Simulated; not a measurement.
# Hypothetical P6_3/mmc GeS2, element substitutions

Start from GeS₂ in the 2H-MoS2 type structure (space group P6_3/mmc, No. 194; a = 3.428 Å, c = 10.622 Å; a hypothetical phase, not in the database extracts checked; layered, stacked along the Cartesian z axis).

Each row replaces one element on all its sites; cell and atoms are relaxed.

The values are results of PBE-D3(BJ), PAW, 420 eV (scalar-relativistic without spin-orbit coupling), earlier PAW set, not measurements.

```tsv
case	shortest interatomic distance	band gap
base	2.502 Å	zero
S → I	3.042 Å	1.43 eV
Ge → Re	2.400 Å	zero
S → Se	2.682 Å	zero
```

Spin-orbit coupling, missing from the scalar runs, can matter with I. Whether these cells are dynamically stable was not tested. As relaxed here, GeI2, ReS2 and GeSe2 are hypothetical phases, not in the database extracts checked. The final runs are not spin-polarised. The cell of ReS2 changed shape markedly on relaxing (a = 3.108 Å, c = 11.974 Å), but it kept the space group P6_3/mmc and six S neighbours around each Re. ReS2 has a high density of states at the Fermi level and may be magnetic at this level.
